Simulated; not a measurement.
Antifluorite K₂S was calculated with LC-ωPBE (plane waves, PAW).

Input:

Input:
```yaml
crystal:
  lattice:
    - [0.0, 3.756992543, 3.756992543]
    - [3.756992543, 0.0, 3.756992543]
    - [3.756992543, 3.756992543, 0.0]
  atoms:
    - { symbol: K, position: [0.25, 0.25, 0.25] }
    - { symbol: K, position: [0.75, 0.75, 0.75] }
    - { symbol: S, position: [0.0, 0.0, 0.0] }
basis:
  ecutwfc: 460
  ecutrho_ratio: 4
  xc_grid: 2
kpoints:
  mp_grid: { grid: [6, 6, 6] }
hamiltonian:
  xc: lc_wpbe
  dispersion: none
  pseudopotentials: { kind: paw }
scf:
  occupations: { method: fermi_dirac, width: 0.01 }
  convergence: { dr2_threshold: 0.0000000003 }
output:
  forces: true
  stress: true
  eigenvalues: true
```

How many irreducible k-points, plane waves at Γ does the program set up, and what pressure does the run end with?

16 irreducible k-points, 2421 plane waves at Γ; P = -0.92 GPa, so the cell is stretched on average and its volume would shrink at this level.

From the output:

```
WARN output.stress: scf.exx.energy_threshold = 1e-6 eV is looser than the 3e-8 eV advised for a stress under a hybrid functional (1e-8 eV for each atom of the …
Crystal: 3 atoms, lattice volume = 106.060 Å³
Basis set: ecut = 460 eV, 2421 PW (Γ), exchange–correlation on 80×80×80 points (8 copies of the dense FFT grid, shifted against one another)
Bands: 16, of which v1, the nominal top of the filled ones, is band 12 counted from 1 (11 counted from 0)
Symmetry: 48 space group operations
Space group: Fm-3m (ITA 225), of the structure as read, at distance tolerance 4.7e-5 Å
k-points: 16 of 216
SCF iter   1: F=—  HF=-3980.856988 eV  |F-HF|=—  |Δ(HF+E_count)|=         —  Δρ=3.76e-4  dr2=3.56e-4
SCF iter   2: F=-3980.857203 eV  HF=-3980.857203 eV  |F-HF|=1.19e-7  |Δ(HF+E_count)|=   2.15e-4  Δρ=2.22e-4  dr2=7.16e-5
Crystal: 3 atoms, lattice volume = 106.060 Å³
Initial density: handed on by an earlier stage of this run
Functional: x = pbe(κ = 0.804, μ = 0.2195149727645171) + 1 (exact − pbe) at long range (ω = 0.7558904498503081 Å⁻¹), c = pbe(β = 0.06672455060314922)
  ...
Crystal: 3 atoms, lattice volume = 106.060 Å³
SCF iter   6: F=—  HF=-3986.406829 eV  |F-HF|=—  |Δ(HF+E_count)|=   5.08e-9  Δρ=1.20e-6  dr2=1.20e-9
SCF iter   7: F=-3986.406829 eV  HF=-3986.406829 eV  |F-HF|=3.18e-11  |Δ(HF+E_count)|=  2.93e-10  Δρ=2.08e-7  dr2=6.55e-11
SCF 3 converged in 7 iterations: F = -3986.406829 eV  dr2 = 6.55e-11
Free energy (F): -3986.406829 eV
Internal energy: -3986.406829 eV  (E = F + TS)
E sigma→0 (E₀):  -3986.406829 eV
Fermi energy:    2.750566 eV
--- Stress (GPa, compression-positive) ---
       -0.915790      -0.000000       0.000000
       -0.000000      -0.915790       0.000000
        0.000000       0.000000      -0.915790
  P = ⅓ Tr σ = -0.9158 GPa (-9.158 kbar)
```

The cell is one volume of an energy–volume scan, off the minimum.

The PAW data were made under PBE.

The program is a first-principles code.
